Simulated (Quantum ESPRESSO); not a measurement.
## A self-consistent single point of KInO₂ (R-3m, 4 atoms in the cell) with Quantum ESPRESSO

Method: LDA (PZ), GBRV 1.5 ultrasoft (LDA) pseudopotentials (plane waves; Quantum ESPRESSO).

This input was run:

```fortran
&control
 calculation = 'scf'
 prefix = 'run'
 outdir = './out'
 pseudo_dir = './'
 verbosity = 'high'
 tprnfor = .true.
 tstress = .true.
/
&system
 ibrav = 0
 nat = 4
 ntyp = 3
 ecutwfc = 40
 ecutrho = 200
 occupations = 'fixed'
 nbnd = 21
/
&electrons
 conv_thr = 1.0e-11
 mixing_beta = 0.5
/
ATOMIC_SPECIES
K     39.0983  k_lda_v1.4.uspp.F.UPF
In   114.8180  in_lda_v1.4.uspp.F.UPF
O     15.9990  o_lda_v1.2.uspp.F.UPF
ATOMIC_POSITIONS bohr
K     0.00000000    0.00000000   17.27489074
In    0.00000000    0.00000000    0.00000000
O     0.00000000    0.00000000    9.37238832
O     0.00000000    0.00000000   25.17739316
K_POINTS automatic
5 5 5  0 0 0
CELL_PARAMETERS bohr
   3.12430369     1.80381758    11.51659383
  -3.12430369     1.80381758    11.51659383
   0.00000000    -3.60763515    11.51659383
```

Log, with long lists cut:

```
     Message from routine setup:
     using ibrav=0 with symmetry is DISCOURAGED, use correct ibrav instead
     G-vector sticks info
     --------------------
     sticks:   dense  smooth     PW     G-vecs:    dense   smooth      PW
     Sum        1159     927    305                18597    13289    2511

     bravais-lattice index     =            0
     lattice parameter (alat)  =      12.0684  a.u.
     unit-cell volume          =     389.4226 (a.u.)^3
     number of atoms/cell      =            4
     number of atomic types    =            3
     number of electrons       =        34.00
     number of Kohn-Sham states=           21
     kinetic-energy cutoff     =      40.0000  Ry
     charge density cutoff     =     200.0000  Ry
     scf convergence threshold =      1.0E-11
     mixing beta               =       0.5000
     number of iterations used =            8  plain     mixing
     Exchange-correlation= SLA  PZ   NOGX NOGC
                           (   1   1   0   0   0   0   0)

     crystal axes: (cart. coord. in units of alat)
               a(1) = (   0.258882   0.149466   0.954275 )
               a(2) = (  -0.258882   0.149466   0.954275 )
               a(3) = (   0.000000  -0.298932   0.954275 )

     reciprocal axes: (cart. coord. in units 2 pi/alat)
               b(1) = (  1.931379  1.115082  0.349305 )
               b(2) = ( -1.931379  1.115082  0.349305 )
               b(3) = (  0.000000 -2.230164  0.349305 )

     ./k_lda_v1.4.uspp.F.UPF
     Pseudo is Ultrasoft + core correction, Zval =  9.0
     Using radial grid of  841 points,  6 beta functions with:
     Q(r) pseudized with  6 coefficients,  rinner =    1.500   1.500   1.500
                                                       1.500   1.500

     ./in_lda_v1.4.uspp.F.UPF
     Pseudo is Ultrasoft + core correction, Zval = 13.0
     Using radial grid of  889 points,  6 beta functions with:
     Q(r) pseudized with  6 coefficients,  rinner =    1.400   1.400   1.400
                                                       1.400   1.400

     ./o_lda_v1.2.uspp.F.UPF
     Pseudo is Ultrasoft + core correction, Zval =  6.0
     Using radial grid of  737 points,  5 beta functions with:
     Q(r) pseudized with  8 coefficients,  rinner =    0.900   0.900   0.900
                                                       0.900   0.900

     atomic species   valence    mass     pseudopotential
     K                 9.00    39.09830     K ( 1.00)
     In               13.00   114.81800     In( 1.00)
     O                 6.00    15.99900     O ( 1.00)

     12 Sym. Ops., with inversion, found

   Cartesian axes

     site n.     atom                  positions (alat units)
         1        K      tau(   1) = (   0.0000000   0.0000000   1.4314118  )
         2        In     tau(   2) = (   0.0000000   0.0000000   0.0000000  )
         3        O      tau(   3) = (   0.0000000   0.0000000   0.7766039  )
         4        O      tau(   4) = (   0.0000000   0.0000000   2.0862197  )

   Crystallographic axes

     site n.     atom                  positions (cryst. coord.)
         1        K      tau(   1) = (  0.5000000  0.5000000  0.5000000  )
         2        In     tau(   2) = (  0.0000000  0.0000000  0.0000000  )
         3        O      tau(   3) = (  0.2712720  0.2712720  0.2712720  )
         4        O      tau(   4) = (  0.7287280  0.7287280  0.7287280  )

     number of k points=    19
                       cart. coord. in units 2pi/alat
        k(    1) = (   0.0000000   0.0000000   0.0000000), wk =   0.0160000
        k(    2) = (   0.0000000  -0.4460329   0.0698611), wk =   0.0960000
        k(    3) = (   0.0000000  -0.8920657   0.1397222), wk =   0.0960000
   [... 16 lines left out ...]

     Dense  grid:    18597 G-vectors     FFT dimensions: (  60,  60,  60)

     Smooth grid:    13289 G-vectors     FFT dimensions: (  50,  50,  50)

     Initial potential from superposition of free atoms

     starting charge      31.9972, renormalised to      34.0000

     Self-consistent Calculation

     iteration #  1     ecut=    40.00 Ry     beta= 0.50
     Davidson diagonalization with overlap

---- Real-time Memory Report at c_bands before calling an iterative solver
           112 MiB given to the printing process from OS
            46 MiB allocation reported by mallinfo(arena+hblkhd)
------------------
     ethr =  1.00E-02,  avg # of iterations =  5.4

     total energy              =    -254.44288546 Ry
     estimated scf accuracy    <       1.33903956 Ry

     iteration #  2     ecut=    40.00 Ry     beta= 0.50
     Davidson diagonalization with overlap

---- Real-time Memory Report at c_bands before calling an iterative solver
           152 MiB given to the printing process from OS
            78 MiB allocation reported by mallinfo(arena+hblkhd)
------------------
     ethr =  3.94E-03,  avg # of iterations =  2.1

     total energy              =    -254.78528355 Ry
     estimated scf accuracy    <       0.30175180 Ry

     iteration #  3     ecut=    40.00 Ry     beta= 0.50
     Davidson diagonalization with overlap

---- Real-time Memory Report at c_bands before calling an iterative solver
           154 MiB given to the printing process from OS
            79 MiB allocation reported by mallinfo(arena+hblkhd)
------------------
     ethr =  8.88E-04,  avg # of iterations =  3.7

     total energy              =    -254.84848645 Ry
     estimated scf accuracy    <       0.01279605 Ry

   [... 8 blocks of this kind left out ...]

     iteration # 12     ecut=    40.00 Ry     beta= 0.50
     Davidson diagonalization with overlap

---- Real-time Memory Report at c_bands before calling an iterative solver
           156 MiB given to the printing process from OS
            82 MiB allocation reported by mallinfo(arena+hblkhd)
------------------
     ethr =  2.13E-12,  avg # of iterations =  4.2

     total energy              =    -254.85382178 Ry
     estimated scf accuracy    <          7.4E-10 Ry

     iteration # 13     ecut=    40.00 Ry     beta= 0.50
     Davidson diagonalization with overlap

---- Real-time Memory Report at c_bands before calling an iterative solver
           158 MiB given to the printing process from OS
            82 MiB allocation reported by mallinfo(arena+hblkhd)
------------------
     ethr =  2.13E-12,  avg # of iterations =  2.8

     End of self-consistent calculation

          k = 0.0000 0.0000 0.0000 (  1679 PWs)   bands (ev):

   -20.5241  -9.0439  -8.1508  -4.5905  -4.5905  -4.5248  -4.2689  -4.2689
    -3.8200  -3.6542  -3.6542   4.0724   6.8222   6.8222   7.0976   7.3620
     7.3620   9.6528  13.3005  13.4644  16.6187

     occupation numbers
     1.0000   1.0000   1.0000   1.0000   1.0000   1.0000   1.0000   1.0000
     1.0000   1.0000   1.0000   1.0000   1.0000   1.0000   1.0000   1.0000
     1.0000   0.0000   0.0000   0.0000   0.0000

          k = 0.0000-0.4460 0.0699 (  1655 PWs)   bands (ev):

   -20.4527  -8.8061  -8.2614  -4.5427  -4.4978  -4.4897  -4.2688  -4.1991
    -4.0163  -3.7408  -3.6388   3.8332   5.8427   6.3689   6.4774   7.0449
     7.4263  11.3294  13.7450  14.4482  16.2073

     occupation numbers
     1.0000   1.0000   1.0000   1.0000   1.0000   1.0000   1.0000   1.0000
     1.0000   1.0000   1.0000   1.0000   1.0000   1.0000   1.0000   1.0000
     1.0000   0.0000   0.0000   0.0000   0.0000

   [... 17 blocks of this kind left out ...]

     highest occupied, lowest unoccupied level (ev):     7.4856    9.6528

!    total energy              =    -254.85382178 Ry
     estimated scf accuracy    <          4.7E-12 Ry

     The total energy is the sum of the following terms:
     one-electron contribution =     -77.63091187 Ry
     hartree contribution      =      62.91040455 Ry
     xc contribution           =     -60.71437807 Ry
     ewald contribution        =    -179.41893639 Ry

     convergence has been achieved in  13 iterations

     Forces acting on atoms (cartesian axes, Ry/au):

     atom    1 type  1   force =    -0.00000000   -0.00000000   -0.00000000
     atom    2 type  2   force =    -0.00000000   -0.00000000    0.00000000
     atom    3 type  3   force =     0.00000000    0.00000000    0.00252659
     atom    4 type  3   force =     0.00000000    0.00000000   -0.00252659

     Total force =     0.003573     Total SCF correction =     0.000007

          total   stress  (Ry/bohr**3)                   (kbar)     P=      -56.84
  -0.00036573   0.00000000   0.00000000          -53.80        0.00        0.00
   0.00000000  -0.00036573   0.00000000            0.00      -53.80        0.00
  -0.00000000   0.00000000  -0.00042780           -0.00        0.00      -62.93

   JOB DONE.
```

The run converged in 13 iterations.

The starting cell comes from a database of computed structures (which also holds hypothetical and non-ambient phases and stackings), without a prior relaxation at this level. Its lattice was rescaled by up to half a per cent. With a pressure of about -6 GPa the cell is away from its equilibrium volume at this level.

Cost on one core of a shared machine: roughly 30 s.
